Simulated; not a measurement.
The reference is AlAs in the wurtzite structure (space group P6_3mc, No. 186; a = 4.0033 Å, c = 6.5805 Å; a model cell, its experimental status unchecked).

Now apply this change: hydrostatic tension (pressure −2 GPa).

Levels (PAW, earlier PAW set): PBEsol (420 eV, no spin-orbit coupling); PBEsol+SOC (420 eV, with spin-orbit coupling).

The geometry is relaxed with PBEsol.

| Quantity | Value |
|---|---|
| PBEsol band gap | 1.62 eV |
| PBEsol smallest direct gap | 1.62 eV |
| PBEsol width of the top valence band | 2.44 eV |

Question: How does going to PBEsol+SOC change the band gap, smallest direct gap and width of the top valence band?

Answer: The band gap decreases by 0.10 eV (1.62 eV → 1.52 eV); the smallest direct gap falls by 0.10 eV to 1.52 eV; the width of the top valence band grows by 0.045 eV to 2.49 eV.

Single points use the geometry relaxed with PBEsol. The spin-orbit shifts are approximate. Load acts through the strain it causes; cell and atoms are relaxed under it. No phonon test of stability was made. This is not the structure that AlAs has at room temperature and ambient pressure.
